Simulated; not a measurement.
This input is the reference run, CaSe in the rock salt structure (space group Fm-3m, No. 225), computed with PBEsol (plane waves to 420 eV, PAW, spin-orbit coupling left out):

Input:
```yaml
crystal:
  lattice:
    - [0, 2.9342508232, 2.9342508232]
    - [2.9342508232, 0, 2.9342508232]
    - [2.9342508232, 2.9342508232, 0]
  atoms:
    - { symbol: Ca, position: [0, 0, 0] }
    - { symbol: Se, position: [0.5, 0.5, 0.5] }
basis: { ecutwfc: 420, ecutrho_ratio: 4, xc_grid: 2, fft_grid_basis: typed }
kpoints: { mp_grid: { grid: [10, 10, 10] } }
hamiltonian:
  xc: pbesol
  dispersion: none
  pseudopotentials: { kind: paw }
scf: { occupations: { method: fermi_dirac, width: 0.05 }, convergence: { dr2_threshold: 0.0000000002 } }
output: { forces: true, stress: true }
checkpoint: { write: state.ck, write_every: 1000 }
```

Task: Write the input for this change: tensile biaxial strain of 1.67 % in the plane normal to [111], as in epitaxy on a mismatched substrate; the out-of-plane cell vector and the atoms relax.

Result: 
Input:
```yaml
crystal:
  lattice:
    - [4.2189565866, 0, 0]
    - [2.1094782933, 3.6537235815, 0]
    - [2.1094782933, -1.2179078605, 3.3598896939]
  atoms:
    - { symbol: Ca, position: [0, 0, 0] }
    - { symbol: Se, position: [0, 0.5, 0.5] }
basis: { ecutwfc: 420, ecutrho_ratio: 4, xc_grid: 2, fft_grid_basis: typed }
kpoints: { mp_grid: { grid: [10, 10, 10] } }
hamiltonian:
  xc: pbesol
  dispersion: none
  pseudopotentials: { kind: paw }
scf: { occupations: { method: fermi_dirac, width: 0.05 } }
relax: { f_tol: 0.005, max_steps: 50, cell: { stress_tol: 0.01, fix: [a, b, gamma] } }
output: { forces: true, stress: true }
checkpoint: { write: state.ck, write_every: 1000 }
```
This is the input that was run; other choices of cell and start would serve too.

No phonon test of stability was made.
